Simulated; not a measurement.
The reference is a 12-atom supercell of Pd in the fcc (Cu type) structure (space group Fm-3m, No. 225; a = 3.9428 Å) at its relaxed geometry.

Calculations: DFT with PBE, PAW potentials and a 420 eV plane-wave cutoff, no SOC.

Before the change:

| Item | Result |
|---|---|
| Pressure | 0.1 GPa |

Now apply this change: one Pd atom is added in an open site, starting 1.71 Å from the nearest host atom, atoms relaxed at fixed cell, starting from a slightly rattled geometry.

### Question
Estimate the effect on the largest displacement of a host atom from its site in the perfect cell, pressure and final site of the added atom.

### Answer
The largest displacement of a host atom from its site in the perfect cell comes out as 1.12 Å; the pressure rises by 33.1 GPa to 33.2 GPa; the final site of the added atom is 12 Pd at 2.27–3.51 Å.

In so small a cell the defect repeats every few ångströms: this is an ordered compound, not a dilute defect. The final runs are not spin-polarised. The defect cell is not spin-polarised.
